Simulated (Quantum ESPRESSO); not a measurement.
## Worked example: self-consistent single point of the (111) slab of Tl (cut from a parent of space group no. 194; 12 atoms in the cell) in Quantum ESPRESSO

Computed with PBE, PseudoDojo standard norm-conserving (PBE) pseudopotentials (plane waves; Quantum ESPRESSO).

The input file:

```fortran
&CONTROL
    calculation = 'scf'
    prefix = 'Tl'
    outdir = './out'
    pseudo_dir = './'
    tprnfor = .true.
    tstress = .true.
/
&SYSTEM
    ibrav = 0
    nat = 12
    ntyp = 1
    ecutwfc = 65
    occupations = 'smearing'
    smearing = 'mp'
    degauss = 0.0036749
/
&ELECTRONS
    conv_thr = 1.0d-10
    mixing_beta = 0.3
/
ATOMIC_SPECIES
Tl   204.3800  Tl.upf
ATOMIC_POSITIONS {crystal}
Tl    0.871389000    0.090555000    0.322610000
Tl    0.766177500    0.634312000    0.283190000
Tl    0.415146000    0.003042000    0.401450000
Tl    0.309934000    0.546798000    0.362030000
Tl    0.958902500    0.915528000    0.480290000
Tl    0.853691000    0.459285000    0.440870000
Tl    0.502659000    0.828015000    0.559130000
Tl    0.397447500    0.371772000    0.519710000
Tl    0.046416000    0.740502000    0.637970000
Tl    0.941204000    0.284258000    0.598550000
Tl    0.590172500    0.652988000    0.716810000
Tl    0.484961000    0.196745000    0.677390000
K_POINTS {automatic}
4 3 1  0 0 0
CELL_PARAMETERS {angstrom}
   6.118146000     0.000000000     0.000000000
   3.059073000     5.970243000     0.000000000
   0.000000000     0.000000000    21.187200000
```

The program printed (abridged):

```
     G-vector sticks info
     --------------------
     sticks:   dense  smooth     PW     G-vecs:    dense   smooth      PW
     Sum        2701    2701    745               369713   369713   53877

     bravais-lattice index     =            0
     lattice parameter (alat)  =      11.5616  a.u.
     unit-cell volume          =    5222.5428 (a.u.)^3
     number of atoms/cell      =           12
     number of atomic types    =            1
     number of electrons       =       156.00
     number of Kohn-Sham states=           94
     kinetic-energy cutoff     =      65.0000  Ry
     charge density cutoff     =     260.0000  Ry
     scf convergence threshold =      1.0E-10
     mixing beta               =       0.3000
     number of iterations used =            8  plain     mixing
     Exchange-correlation= PBE
                           (   1   4   3   4   0   0   0)

     crystal axes: (cart. coord. in units of alat)
               a(1) = (   1.000000   0.000000   0.000000 )
               a(2) = (   0.500000   0.975826   0.000000 )
               a(3) = (   0.000000   0.000000   3.463010 )

     reciprocal axes: (cart. coord. in units 2 pi/alat)
               b(1) = (  1.000000 -0.512387  0.000000 )
               b(2) = (  0.000000  1.024773  0.000000 )
               b(3) = (  0.000000  0.000000  0.288766 )

     ./Tl.upf
     Pseudo is Norm-conserving + core correction, Zval = 13.0
     Using radial grid of 2026 points,  8 beta functions with:

     atomic species   valence    mass     pseudopotential
     Tl               13.00   204.38000     Tl( 1.00)

     No symmetry found

   Cartesian axes

     site n.     atom                  positions (alat units)
         1        Tl     tau(   1) = (   0.9166665   0.0883659   1.1172016  )
         2        Tl     tau(   2) = (   1.0833335   0.6189778   0.9806898  )
         3        Tl     tau(   3) = (   0.4166670   0.0029685   1.3902253  )
   [... lines left out ...]
     number of k points=    12  Methfessel-Paxton smearing, width (Ry)=  0.0037
                       cart. coord. in units 2pi/alat
        k(    1) = (   0.0000000   0.0000000   0.0000000), wk =   0.1666667
        k(    2) = (   0.0000000   0.3415911   0.0000000), wk =   0.3333333
        k(    3) = (   0.2500000  -0.1280967   0.0000000), wk =   0.1666667
        k(    4) = (   0.2500000   0.2134945   0.0000000), wk =   0.1666667
        k(    5) = (   0.2500000  -0.4696878   0.0000000), wk =   0.1666667
        k(    6) = (  -0.5000000   0.2561933   0.0000000), wk =   0.0833333
        k(    7) = (  -0.5000000   0.5977845   0.0000000), wk =   0.1666667
        k(    8) = (  -0.2500000  -0.1280967   0.0000000), wk =   0.1666667
        k(    9) = (  -0.2500000   0.2134945   0.0000000), wk =   0.1666667
        k(   10) = (  -0.2500000  -0.4696878   0.0000000), wk =   0.1666667
        k(   11) = (   0.5000000   0.2561933   0.0000000), wk =   0.0833333
        k(   12) = (   0.5000000   0.5977845   0.0000000), wk =   0.1666667

     Dense  grid:   369713 G-vectors     FFT dimensions: (  60,  72, 216)

     Initial potential from superposition of free atoms

     starting charge     155.9402, renormalised to     156.0000

     negative rho (up, down):  2.808E-05 0.000E+00
     Self-consistent Calculation

     iteration #  1     ecut=    65.00 Ry     beta= 0.30
     Davidson diagonalization with overlap
     ethr =  1.00E-02,  avg # of iterations =  2.9

     Threshold (ethr) on eigenvalues was too large:
     Diagonalizing with lowered threshold

     Davidson diagonalization with overlap
     ethr =  2.13E-04,  avg # of iterations =  6.5

     negative rho (up, down):  1.041E-05 0.000E+00

     total energy              =   -1453.44127113 Ry
     estimated scf accuracy    <       0.38082436 Ry

     iteration #  2     ecut=    65.00 Ry     beta= 0.30
     Davidson diagonalization with overlap
     ethr =  2.44E-04,  avg # of iterations = 10.0

     negative rho (up, down):  4.011E-07 0.000E+00

     total energy              =   -1453.44268509 Ry
     estimated scf accuracy    <       1.35419332 Ry

     iteration #  3     ecut=    65.00 Ry     beta= 0.30
     Davidson diagonalization with overlap
     ethr =  2.44E-04,  avg # of iterations =  4.6

     total energy              =   -1453.55730087 Ry
     estimated scf accuracy    <       0.01794197 Ry

   [... 11 blocks of this kind left out ...]

     iteration # 15     ecut=    65.00 Ry     beta= 0.30
     Davidson diagonalization with overlap
     ethr =  3.79E-13,  avg # of iterations =  3.2

     total energy              =   -1453.56101654 Ry
     estimated scf accuracy    <          1.3E-10 Ry

     iteration # 16     ecut=    65.00 Ry     beta= 0.30
     Davidson diagonalization with overlap
     ethr =  1.00E-13,  avg # of iterations =  3.2
     End of self-consistent calculation

          k = 0.0000 0.0000 0.0000 ( 46161 PWs)   bands (ev):

    -8.8560  -8.8532  -8.8266  -8.8219  -8.8048  -8.7988  -8.7950  -8.7896
    -8.7572  -8.7560  -8.7560  -8.7345  -8.7152  -8.7026  -8.7023  -8.6898
    -8.6769  -8.6700  -8.6592  -8.6448  -8.6378  -8.6267  -8.6152  -8.6148
    -8.6006  -8.5855  -8.5714  -8.5596  -8.5587  -8.5366  -8.5293  -8.5224
    -8.5179  -8.5073  -8.4955  -8.4918  -8.4852  -8.4689  -8.4566  -8.4397
    -8.4100  -8.4022  -8.3922  -8.3913  -8.3863  -8.3772  -8.3349  -8.3288
    -8.3218  -8.2801  -8.2794  -8.2513  -8.2367  -8.2212  -8.2205  -8.2055
    -8.2049  -8.1727  -8.1605  -8.1596  -6.3669  -5.4602  -4.0725  -2.6729
    -2.2601  -2.0768  -1.8261  -1.7816  -1.5559  -1.5409  -1.3951  -1.3610
     0.7786   1.1490   1.2180   1.9114   2.0660   2.1935   2.5006   2.7215
     2.7481   3.1328   3.7642   3.8394   4.2881   4.5976   4.8788   5.0565
     5.3730   5.7745   5.9614   6.0418   6.3978   6.7182

          k = 0.0000 0.3416 0.0000 ( 46205 PWs)   bands (ev):

    -8.8675  -8.8516  -8.8397  -8.8220  -8.8164  -8.8070  -8.7975  -8.7939
    -8.7816  -8.7754  -8.7396  -8.7288  -8.7129  -8.7012  -8.6923  -8.6861
    -8.6632  -8.6503  -8.6392  -8.6357  -8.6273  -8.6214  -8.6116  -8.6083
    -8.5993  -8.5774  -8.5699  -8.5681  -8.5588  -8.5453  -8.5401  -8.5316
    -8.5048  -8.5026  -8.4914  -8.4798  -8.4717  -8.4560  -8.4498  -8.4293
    -8.4255  -8.3954  -8.3877  -8.3846  -8.3739  -8.3542  -8.3500  -8.3290
    -8.3173  -8.2989  -8.2799  -8.2700  -8.2365  -8.2307  -8.2174  -8.2084
    -8.1925  -8.1802  -8.1773  -8.1565  -5.8474  -4.9674  -4.2871  -3.6288
    -3.4841  -2.5281  -2.3372  -2.3045  -1.7587  -1.5428  -1.4443  -1.3357
     1.5680   1.9787   2.4937   2.7493   2.7733   2.8532   2.9755   3.3716
     3.7059   3.7917   4.1044   4.5021   4.5890   4.6971   4.9334   5.2813
     5.3482   5.6336   5.6980   5.8729   6.3549   6.5149

   [... 10 blocks of this kind left out ...]

     the Fermi energy is     2.8953 ev

!    total energy              =   -1453.56101654 Ry
     estimated scf accuracy    <          6.9E-11 Ry
   [... lines left out ...]

     convergence has been achieved in  16 iterations

     Forces acting on atoms (cartesian axes, Ry/au):

     atom    1 type  1   force =    -0.00260176    0.00030442    0.00076243
     atom    2 type  1   force =     0.00263977    0.00093232    0.00997366
     atom    3 type  1   force =     0.00188132    0.00303543   -0.00288207
     atom    4 type  1   force =    -0.00371747   -0.00019229   -0.00436699
     atom    5 type  1   force =     0.00018026    0.00288142   -0.00030399
     atom    6 type  1   force =    -0.00028667   -0.00054074   -0.00121602
     atom    7 type  1   force =     0.00028657    0.00054082    0.00121661
     atom    8 type  1   force =    -0.00018028   -0.00288149    0.00030515
     atom    9 type  1   force =     0.00371751    0.00019207    0.00436686
     atom   10 type  1   force =    -0.00188134   -0.00303531    0.00288228
     atom   11 type  1   force =    -0.00263965   -0.00093210   -0.00997477
     atom   12 type  1   force =     0.00260175   -0.00030456   -0.00076316

     Total force =     0.018923     Total SCF correction =     0.000040

          total   stress  (Ry/bohr**3)                   (kbar)     P=       -3.39
  -0.00001399   0.00000358   0.00000353           -2.06        0.53        0.52
   0.00000358  -0.00003448  -0.00000849            0.53       -5.07       -1.25
   0.00000353  -0.00000849  -0.00002067            0.52       -1.25       -3.04

   JOB DONE.
```

The run converged in 16 iterations.

The starting cell comes from a database of computed structures (which also holds hypothetical and non-ambient phases and stackings), without a prior relaxation at this level. The slab is cut from that crystal, and its faces are unrelaxed. Its lattice was rescaled in the plane by a random factor within 2.5 % of one.

Cost on one core of a shared machine: roughly 30 min.
